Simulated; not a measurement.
zinc blende ZnSe, (001) cell, strained to ZnS -1.0% (held in plane at the lattice of ZnS strained by -1 %): strain -5.99 and -5.99 % in plane, +6.56 % along the normal after relaxing.

```yaml
crystal:
  lattice:
    - [3.81080, 0.00000, 0.00000]
    - [0.00000, 3.81080, 0.00000]
    - [0.00000, 0.00000, 6.10865]
  atoms:
    - { symbol: Zn, position: [0.00000, 0.00000, 0.00000] }
    - { symbol: Se, position: [0.50000, 0.00000, 0.25000] }
    - { symbol: Zn, position: [0.50000, 0.50000, 0.50000] }
    - { symbol: Se, position: [0.00000, 0.50000, 0.75000] }
```

Values marked by level come from PBE (plane waves to 420 eV, PAW); r2SCAN (plane waves to 500 eV, PAW); PBE with spin-orbit coupling (plane waves to 420 eV, PAW); HSE06 (plane waves to 420 eV, PAW); HSE06 with spin-orbit coupling (plane waves to 420 eV, PAW). Geometries and values that name no level are of the first. Values not marked SOC have no spin–orbit coupling; PBE gaps are too small against experiment. Its k-point mesh 8×8×5, Fermi–Dirac width 0.01 eV. HSE06 ran on meshes of its own (5×5×4, 5×5×3); its edges and gaps are taken over the mesh and over extra points off it, mostly where PBE has its edges.

All levels ran on one geometry.

| level | mesh | gap (eV) | valence edge over the mean potential (eV) | conduction edge (eV) |
|---|---|---|---|---|
| PBE | 8×8×5 | 1.12 | 2.06 | 3.18 |
| r2SCAN | 8×8×5 | 1.70 | 1.76 | 3.46 |
| HSE06 | 5×5×4 | ___ | ___ | ___ |
| PBE+SOC | 8×8×5 | 0.99 | 2.19 | 3.19 |
| HSE06+SOC | 5×5×3 | ___ | ___ | ___ |

Q: What belongs in the gaps?

A: 
- HSE06, gap (eV): 2.24
- HSE06, valence edge over the mean potential (eV): 1.43
- HSE06, conduction edge (eV): 3.67
- HSE06+SOC, gap (eV): 2.10
- HSE06+SOC, valence edge over the mean potential (eV): 1.58
- HSE06+SOC, conduction edge (eV): 3.67
